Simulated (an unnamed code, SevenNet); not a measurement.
# HgTe (P3₁21, No. 152, 6 atoms in the cell; start mp-358; a measured phase of this formula has another space group): properties by level of theory

```tsv
level (code)	equilibrium lattice constant a (Å)	lattice parameter c (Å)
SevenNet-0	[?]	[?]
LDA (unnamed code)	[?]	[?]
PBE-D4 (unnamed code)	4.521	[?]
r²SCAN (unnamed code)	4.676	[?]
```

**Question.** What belongs in the gaps?

**Answer.** 
- SevenNet-0, equilibrium lattice constant a (Å): 4.629
- SevenNet-0, lattice parameter c (Å): 10.712
- LDA (unnamed code), equilibrium lattice constant a (Å): 4.437
- LDA (unnamed code), lattice parameter c (Å): 10.065
- PBE-D4 (unnamed code), lattice parameter c (Å): 10.245
- r²SCAN (unnamed code), lattice parameter c (Å): 10.384

Caveats: the relaxation could not lower the start's symmetry, so the cell can be a saddle point above a distorted one (SevenNet-0, PBE-D4). The unnamed code's density-functional and Hartree–Fock values are scalar-relativistic unless marked +SOC, with PAW data made under PBE.

Static lattice: no zero-point or thermal effects.

A start named mp-… is a Materials Project structure, which need not be a measured phase.
